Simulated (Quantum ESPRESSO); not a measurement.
A working Quantum ESPRESSO input for Sb₂Se₃ (Pnma, 20 atoms in the cell) (DFT, revPBE, plane waves, PSlibrary ultrasoft (PBE) pseudopotentials):

```fortran
&control
   calculation = 'scf',
   prefix = 'Sb2Se3',
   outdir = './tmp',
   pseudo_dir = './',
   tprnfor = .true.,
   tstress = .true.,
/
&system
   ibrav = 0,
   celldm(1) = 23.60621686,
   nat = 20,
   ntyp = 2,
   ecutwfc = 30,
   ecutrho = 180,
   occupations = 'fixed',
   nbnd = 60,
   input_dft = 'revpbe',
/
&electrons
   conv_thr = 1.0d-9,
/
ATOMIC_SPECIES
Sb   121.7600  Sb.pbe-n-rrkjus_psl.1.0.0.UPF
Se    78.9710  Se.pbe-n-rrkjus_psl.1.0.0.UPF
CELL_PARAMETERS alat
   1.00000000     0.00000000     0.00000000
   0.00000000     0.32369656     0.00000000
   0.00000000     0.00000000     0.94754597
ATOMIC_POSITIONS alat
Sb    0.14032000    0.24277242    0.03609203
Sb    0.85968000    0.08092414    0.91145395
Sb    0.35968000    0.08092414    0.50986501
Sb    0.64032000    0.24277242    0.43768096
Sb    0.03381000    0.08092414    0.31230168
Sb    0.96619000    0.24277242    0.63524430
Sb    0.46619000    0.24277242    0.78607466
Sb    0.53381000    0.08092414    0.16147131
Se    0.94835000    0.24277242    0.12084054
Se    0.05165000    0.08092414    0.82670544
Se    0.55165000    0.08092414    0.59461352
Se    0.44835000    0.24277242    0.35293245
Se    0.20533000    0.08092414    0.18202358
Se    0.79467000    0.24277242    0.76552239
Se    0.29467000    0.24277242    0.65579657
Se    0.70533000    0.08092414    0.29174941
Se    0.62735000    0.24277242    0.05126224
Se    0.37265000    0.08092414    0.89628374
Se    0.87265000    0.08092414    0.52503522
Se    0.12735000    0.24277242    0.42251075
K_POINTS automatic
1 3 1  0 0 0
```

The run converged in 14 iterations: free energy E − TS -5572.6920 eV; top of the valence band (on the code's own zero) 4.53 eV; gap on the k-point mesh 1.24 eV; pressure 0.36 GPa; largest force (vector length) 0.177 eV/Å. Each of these slips is then made, one at a time:

(1) The line moves from `&electrons` to `&system`:
```diff
+   conv_thr = 1.0d-9,
-   conv_thr = 1.0d-9,
```

(2)
```diff
-   ecutrho = 180,
+   ecutrho = 60,
```

Predict the outcome of each change.


(1) A keyword in the wrong namelist. The program stopped before any SCF iteration.
```
Error in routine  read_namelists (1):
bad line in namelist &system: "   conv_thr = 1.0d-9," (error could be in the previous line)
```

(2) A density cutoff or grid that is too coarse. The run converged in 14 iterations without an error; against the sound input the free energy drops by 5.7 meV/atom, the pressure hardly changes (0.36 to 0.39 GPa), the largest force hardly changes (0.177 to 0.178 eV/Å) and the gap on the mesh stays at 1.243 eV.

The starting cell comes from a database of computed structures (which also holds hypothetical and non-ambient phases and stackings), without a prior relaxation at this level. Its lattice was rescaled by a random factor within 2.5 % of one. Spin-orbit coupling is off.

Left out of this page: 4 runs of the series outside the window shown, repeating another row's setting, or not comparable; 1 run of the series held back from this collection.
